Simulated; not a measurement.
Take MgB$_{2}$ (space group P6/mmm, No. 191; a = 3.074 Å, c = 3.528 Å) as the base.

(Cell as relaxed with PBE.)

Levels (PAW): PBE (420 eV, no spin-orbit coupling); r2SCAN (500 eV, scalar-relativistic without spin-orbit coupling).

Each level relaxes its own structure.

```tsv
quantity	PBE	r2SCAN
volume per atom	9.62 Å³	___
lattice parameter a	3.074 Å	___
lattice parameter c	3.528 Å	___
band gap	zero	___
```

**Question.** Predict the r2SCAN column.

**Answer.** 
- volume per atom, r2SCAN: 9.55 Å³
- lattice parameter a, r2SCAN: 3.067 Å
- lattice parameter c, r2SCAN: 3.515 Å
- band gap, r2SCAN: zero

PBE's volume per atom lies 0.078 Å³ above r2SCAN's (0.8 %); PBE's lattice parameter a lies 0.007 Å above r2SCAN's (0.2 %); PBE's lattice parameter c lies 0.013 Å above r2SCAN's (0.4 %); the two agree on the band gap. Neither level is exact; r2SCAN is the comparison here, not a measurement.

Whether these cells are dynamically stable was not tested. All final runs are without spin polarisation.
